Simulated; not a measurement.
A structure of diamond-type Sn, (110) cell, strained to GaSb (held in plane at the lattice of GaSb) (the substrate's cell is 0.3 % off cubic on its mesh, so the two in-plane strains differ) off equilibrium:

```yaml
crystal:
  lattice:
    - [4.39963, 0.00000, 0.00000]
    - [0.00000, 6.20110, 0.00000]
    - [0.00000, 0.00000, 4.91669]
  atoms:
    - { symbol: Sn, position: [0.00000, 0.00000, 0.00000] }
    - { symbol: Sn, position: [0.50000, 0.25000, 0.00000] }
    - { symbol: Sn, position: [0.50000, 0.50000, 0.50000] }
    - { symbol: Sn, position: [0.00000, 0.75000, 0.50000] }
```

The numbers are results of PBE (plane waves to 420 eV, PAW), not measurements. No spin–orbit coupling. Its k-point mesh 7×5×6, Fermi–Dirac width 0.01 eV.

### Question
What forces act on the atoms (eV/Å, in the order given), and what is the pressure?

### Answer
```csv
atom,Fx,Fy,Fz
Sn1,0.000,-1.183,0.000
Sn2,0.000,1.183,0.000
Sn3,0.000,-1.183,0.000
Sn4,0.000,1.183,0.000
```

Pressure: 5.04 GPa.
